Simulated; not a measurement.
**CdS: response to strain**

Start from CdS in the zinc blende structure (space group F-43m, No. 216; a = 5.927 Å). Axes: x, y, z lie along the cube axes.

Strains are applied to the cell and any free atomic positions relax; under biaxial strain the out-of-plane vector relaxes too.

Levels (PAW, earlier PAW set): PBE (420 eV, scalar-relativistic without spin-orbit coupling); PBEsol (420 eV, no spin-orbit coupling).

The base cell above is that of PBE; each level relaxes its own structures.

```tsv
case	shift of the gap caused by the change, PBE	shift of the gap caused by the change, PBEsol
biaxial strain −1.57 %, plane normal [001], relaxed out of plane	-0.02 eV	-0.03 eV
biaxial strain −0.91 %, plane normal [001], relaxed out of plane	-0.01 eV	-0.01 eV
biaxial strain +3.14 %, plane normal [001], relaxed out of plane	-0.17 eV	-0.17 eV
biaxial strain +3.00 %, plane normal [110], relaxed out of plane	-0.23 eV	-0.24 eV
isotropic strain −0.73 %	+0.05 eV	+0.04 eV
```

The two levels differ by at most about 0.02 eV. They put the cases in the same order.

A biaxial case was relaxed in a doubled cell and then solved in the primitive one. No phonon test of stability was made.
